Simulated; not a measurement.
Consider a 16-atom cell of (Zr,Ta)N started in the rock salt structure, site fractions Zr 0.250, Ta 0.750, short-range order -0.11 in the first shell of the mixed sites (0 is random, a negative value favours unlike neighbours), space group Cmmm at the end, an ordered arrangement that its symmetry holds. Its start:

```yaml
crystal:
  lattice:
    - [0.00007, 4.46360, 4.46255]
    - [4.46262, 0.00000, 4.46262]
    - [4.46255, 4.46360, 0.00007]
  atoms:
    - { symbol: Ta, position: [0.00000, 0.00000, 0.00000] }
    - { symbol: Ta, position: [0.00000, 0.00000, 0.50000] }
    - { symbol: Ta, position: [0.00000, 0.50000, 0.00000] }
    - { symbol: Zr, position: [0.00000, 0.50000, 0.50000] }
    - { symbol: Ta, position: [0.50000, 0.00000, 0.00000] }
    - { symbol: Ta, position: [0.50000, 0.00000, 0.50000] }
    - { symbol: Zr, position: [0.50000, 0.50000, 0.00000] }
    - { symbol: Ta, position: [0.50000, 0.50000, 0.50000] }
    - { symbol: N, position: [0.25000, 0.24145, 0.25000] }
    - { symbol: N, position: [0.25461, 0.24539, 0.75461] }
    - { symbol: N, position: [0.25000, 0.75855, 0.25000] }
    - { symbol: N, position: [0.24539, 0.75461, 0.74539] }
    - { symbol: N, position: [0.75461, 0.24539, 0.25461] }
    - { symbol: N, position: [0.75000, 0.24144, 0.75000] }
    - { symbol: N, position: [0.74539, 0.75461, 0.24539] }
    - { symbol: N, position: [0.75000, 0.75856, 0.75000] }
```

The mixing enthalpy is taken against the end members in the rock salt type (which need not be the stable form of TaN), relaxed in the same cell and mesh, with TaN held in the symmetric form, which may not be a minimum.

Method: PBE (plane waves to 420 eV, PAW). No spin–orbit coupling; the runs are not spin-polarised. Its k-point mesh 5×5×5, Fermi–Dirac width 0.05 eV.

| end member | weight | volume per atom (Å³) |
|---|---|---|
| ZrN | 0.250 | 12.13 |
| TaN | 0.750 | 10.77 |

Predict the alloy's volume, bond lengths and mixing enthalpy.

The volume per atom is 11.06 Å³ and the N–Ta bonds is 2.216 Å on average, from 2.190 to 2.230 (36). The N–Zr bonds is 2.266 Å on average, from 2.265 to 2.268 (12) and the mixing enthalpy per site of the mixed sublattice is -37 meV. The departure of the mean lattice parameter from Vegard's line is under 0.15 %.
